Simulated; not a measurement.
zinc blende ZnSe, (001) cell, strained to MgSe (held in plane at the lattice of MgSe): strain +4.58 and +4.58 % in plane, -5.38 % along the normal after relaxing.

```xyz
4
Lattice="4.2393 0.0000 0.0000 0.0000 4.2393 0.0000 0.0000 0.0000 5.4244" Properties=species:S:1:pos:R:3 pbc="T T T"
Zn     0.0000     0.0000     0.0000
Se     2.1196     0.0000     1.3561
Zn     2.1196     2.1196     2.7122
Se     0.0000     2.1196     4.0683
```

Levels used, each named beside its values: PBE (plane waves to 420 eV, PAW); HSE06 (plane waves to 420 eV, PAW). Geometries and values that name no level are of the first. Scalar-relativistic, without spin–orbit coupling; PBE gaps are too small against experiment. Its k-point mesh 7×7×6, Fermi–Dirac width 0.01 eV. HSE06 ran on meshes of its own (5×5×4); its edges and gaps are taken over the mesh and over extra points off it, mostly where PBE has its edges.

All levels ran on one geometry.

| level | mesh | gap (eV) | valence edge over the mean potential (eV) | conduction edge (eV) |
|---|---|---|---|---|
| PBE | 7×7×6 | 0.80 | 1.27 | 2.07 |
| HSE06 | 5×5×4 | … | … | … |

Question: Some entries are withheld; supply them.

Answer: 
- HSE06, gap (eV): 1.87
- HSE06, valence edge over the mean potential (eV): 0.66
- HSE06, conduction edge (eV): 2.53
